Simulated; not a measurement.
# A computed series for ZrO2: element substitutions

Base system: ZrO2 (space group Pca2_1, No. 29).

```yaml
crystal:
  lattice:
    - [5.25663, 0.00000, 0.00000]
    - [0.00000, 5.05013, 0.00000]
    - [0.00000, 0.00000, 5.07040]
  atoms:
    - { symbol: Zr, position: [0.03136, 0.26723, 0.24730] }
    - { symbol: Zr, position: [0.96864, 0.73277, 0.74730] }
    - { symbol: Zr, position: [0.53136, 0.73277, 0.24730] }
    - { symbol: Zr, position: [0.46864, 0.26723, 0.74730] }
    - { symbol: O, position: [0.36719, 0.07007, 0.10870] }
    - { symbol: O, position: [0.63281, 0.92993, 0.60870] }
    - { symbol: O, position: [0.86719, 0.92993, 0.10870] }
    - { symbol: O, position: [0.13281, 0.07007, 0.60870] }
    - { symbol: O, position: [0.23208, 0.53820, 0.99999] }
    - { symbol: O, position: [0.76792, 0.46180, 0.49999] }
    - { symbol: O, position: [0.73208, 0.46180, 0.99999] }
    - { symbol: O, position: [0.26792, 0.53820, 0.49999] }
```

Each row replaces one element on all its sites; cell and atoms are relaxed.

Calculations: DFT with PBEsol, PAW potentials and a 420 eV plane-wave cutoff, spin-orbit coupling left out.

Task: Only one of these keeps a band gap. Which?
A) Zr → Cr
B) O → Cl
C) O → F

Result: C, O → F. Computed: O → F: 0.18 eV; Zr → Cr: zero; O → Cl: zero

No phonon test of stability was made. As relaxed here, ZrF2 and ZrCl2 are hypothetical phases, not in the database extracts checked. For CrO2 in this form, whether it has been made was not checked. No Hubbard U is applied and the magnetic state is the run's own (CrO2 ferromagnetic); antiferromagnetic orders, which its cell with four Cr atoms could hold, are not compared here, so its gap and moments can be off. Spin-polarised in the final run: CrO2; the other runs are not. ZrF2 (to Pbcn), CrO2 (to Pbcn) and ZrCl2 (to Pbcn) changed shape or symmetry markedly on relaxing and may have left the parent's structure type. This is not the structure that ZrO2 has at room temperature and ambient pressure. The zero or small gap of ZrF2 and ZrCl2 can change with the level of theory.
